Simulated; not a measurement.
Consider SiC (space group P6_3mc, No. 186).

```
SiC
1.0
    3.07808     0.00000     0.00000
   -1.53904     2.66570     0.00000
    0.00000     0.00000    10.07605
Si C
4 4
Direct
  0.00000   0.00000   0.50032
  0.00000   0.00000   0.00032
  0.33333   0.66667   0.25025
  0.66667   0.33333   0.75025
  0.00000   0.00000   0.31286
  0.00000   0.00000   0.81286
  0.33333   0.66667   0.06221
  0.66667   0.33333   0.56221
```

Cartesian axes are those of the cell as printed.

Level of theory: PBEsol (PAW; 420 eV plane waves; scalar-relativistic without spin-orbit coupling).

Base values:

```
Quantity                              Value
---------------------  --------------------
Band gap                            2.12 eV
Valence-band top at Γ  0.00, 0.00, -0.05 eV
```

Perturbation: tensor shear ε_xz = +1.20 % (engineering shear γ = 0.0240), atoms relaxed at fixed cell.

### Question
Predict the new band gap.

### Answer
The band gap shrinks by 0.10 eV to 2.02 eV.

### Question
What does the calculation give for the valence-band top at Γ after the change?

### Answer
The valence-band top at Γ (three highest levels, from the VBM) changes from 0.00, 0.00, -0.05 eV to 0.00, -0.07, -0.20 eV.

### Question
Predict the new stress.

### Answer
The stress (xx, yy, zz, yz, xz, xy; compression positive) amounts to (-0.07, 0.03, 0.07, 0.00, -3.76, 0.00) GPa.

### Question
How does this affect the energy relative to the base?

### Answer
The energy grows by 2.9 meV/atom.

The cells carry an imposed strain or load. No phonon test of stability was made.
